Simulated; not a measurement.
AlAs (F-43m), PBEsol with spin-orbit coupling, rigid bands: N_c = 1.73e19 cm⁻³ at 300 K and an electron conductivity mass of 0.327 mₑ.

Problem. For 1e16 electrons per cm³ at 300 K, place the Fermi level, estimate the Seebeck coefficient of a parabolic band with constant τ, and give mobility and conductivity for τ = 5 fs.

Solution. The level lies k_BT ln(N_c/n) = 0.193 eV below the conduction-band minimum. S ≈ −(k_B/e)[ln(N_c/n) + 5/2] = -858 μV/K, against -853 μV/K from the full bands (mean over directions). μ = eτ/m = 26.9 cm²/(V·s) and σ = neμ = 0.0431 S/cm. τ is assumed, not computed.

Band transport and this doping are assumed; polarons and phonon drag are left out.
